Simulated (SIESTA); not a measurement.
SIESTA 5.4.2, DFT, PBE, numerical atomic orbitals DZP, PseudoDojo PBE standard norm-conserving (rewritten from UPF to PSML): WS2 (from the phase in space group 187, mp-1023937), 3 atoms, spin-polarised from a ferromagnetic start (2 μB on W), ending non-magnetic. Basis and mesh were picked for this test and aren't claimed converged.

```
Property                                             Result
------------------------  ---------------------------------
cell                      3.18, 3.18, 16.95 Å; 90, 90, 120°
task                                                    scf
k mesh                                                6×6×1
PAO.BasisSize                                           DZP
PAO.EnergyShift                                     0.01 Ry
MeshCutoff                                           300 Ry
ElectronicTemperature                                 300 K
MaxSCFIterations                                        200
SCF.DM.Tolerance                                     0.0001
Spin                                              polarized
Diag.ParallelOverK                                     true
SolutionMethod                             diagon (default)
Diag.Algorithm                 Divide-and-Conquer (default)
SCF.H.Tolerance                          0.001 eV (default)
k-points (for each spin)                                 22
basis orbitals                                           45
electrons                                                26
real-space mesh                                   30×30×180
```

Settings of this run: SCF.Mixer.Method = linear, SCF.Mixer.Weight = 0.25, SCF.Mixer.History = 6, SCF.Mix = Hamiltonian, SCF.Mix.Spin = all, SCF.Mixer.Restart = 0, SCF.Mix.First = true; 2 ranks.

```tsv
iteration	FreeEng (eV)	dDmax	dHmax (eV)
1	-2655.404283	0.803989	21.530286
2	-2662.646605	0.198810	5.171790
3	-2663.321856	0.071197	3.173955
4	-2663.441698	0.030297	0.867656
5	-2663.469082	0.014519	0.838943
6	-2663.478300	0.008100	0.217963
7	-2663.482572	0.004287	0.298999
8	-2663.484976	0.003177	0.146789
9	-2663.486460	0.001941	0.129104
10	-2663.487419	0.001612	0.080899
11	-2663.488053	0.001133	0.063939
12	-2663.488478	0.000938	0.045875
13	-2663.488766	0.000720	0.036719
14	-2663.488963	0.000583	0.028774
15	-2663.489097	0.000463	0.023059
16	-2663.489189	0.000375	0.018440
17	-2663.489252	0.000303	0.015019
18	-2663.489295	0.000246	0.012338
19	-2663.489325	0.000200	0.010116
20	-2663.489346	0.000163	0.008296
21	-2663.489360	0.000134	0.006801
22	-2663.489370	0.000110	0.005577
23	-2663.489377	0.000090	0.004575
24	-2663.489381	0.000074	0.003755
25	-2663.489384	0.000061	0.003084
26	-2663.489387	0.000050	0.002535
27	-2663.489388	0.000041	0.002084
28	-2663.489389	0.000034	0.001715
29	-2663.489390	0.000028	0.001413
30	-2663.489391	0.000023	0.001164
31	-2663.489391	0.000019	0.000960
```

It converged after 31 SCF iterations.

### Question
Which change of one setting makes this cycle converge in far fewer steps?

### Answer
One answer among several that fit: SCF.Mixer.Method = Pulay (10 SCF iterations) or SCF.Mixer.Method = Broyden (12 SCF iterations), all else kept. The first change moves the result by: energy equal as printed, forces (largest component) 0.10 meV/Å, pressure under 0.001 GPa, site moments 0.0010 μB. Counts are of single runs.
